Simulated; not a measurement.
Defect migration in RbAlF4 (P4/mbm): F vacancy, charge state +1. The step: a nearby F atom hops onto the vacant site (strongly reconstructed ends); the atom moves 2.67 Å along (0.50, -0.07, -0.03) of the unit cell; at the start one F stands and one F stands off the lattice site; at the end one F stands and one F stands off the lattice site; the moving atom starts with neighbours Al at 1.84, Al at 1.89 Å and ends with Al at 1.84, Al at 1.89 Å. A PBE band (plane-wave PAW, the Γ point alone, 96 host sites, 91 SCF runs with any check of the saddle's order, static, no finite-size correction) gives a forward barrier of 0.50 eV. The check of the saddle point's order was inconclusive. The charge state is imposed; whether it is stable for some Fermi level was not computed. Forms of the defect that were not tried may lie lower. The start lies 0.081 eV above the lowest site run (PBE).

Single points at the band's start and saddle point can refine it. Rough cost of one point, in units of the band's mean SCF on the same machine:

| Level | Cost of one point |
|---|---|
| PBE, a 2×2×2 k-point mesh shifted by half a step | about 9 |
| r2SCAN at 500 eV, the Γ point alone | about 4 |
| HSE06, Γ point alone | about 20 |

Problem. Which of these move the barrier by more than 0.1 eV, and how far does each move it?

Solution. Not one does. PBE, a 2×2×2 k-point mesh shifted by half a step: 0.00 eV; r2SCAN at 500 eV, the Γ point alone: +0.02 eV; HSE06, Γ point alone: -0.02 eV. Each functional is compared with PBE at the same k-points.

The program is an electronic-structure code.
